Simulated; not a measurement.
For BN (model structure, started from the alpha GeTe type, R3m, No. 160, 2 atoms in the primitive cell; relaxed to flat layers stacked as in rhombohedral BN, with a and c given for the hexagonal cell, three layers high), PBE-D3(BJ) (plane waves, PAW) gives:

```
Item                   Value
-------------------  -------
lattice constant a   2.506 Å
lattice parameter c  9.892 Å
```

Problem. What does r²SCAN (PAW) give for the same quantities?

Solution. 
- lattice constant a: 2.501 Å (decreases by 0.2 %)
- lattice parameter c: 10.291 Å (goes up by 4.0 %)

Changes are worked out from the printed values.

Unless a cell is named, each level is at its own relaxed cell (PBE-D3(BJ) 8.97, r²SCAN 9.29 Å³/atom).

The program's density-functional and Hartree–Fock values are scalar-relativistic unless marked +SOC, with PAW data made under PBE.

A model structure was made by putting elements into a prototype or built by hand; it is no filed structure, need not be a known phase, and can be a saddle point held by its symmetry.
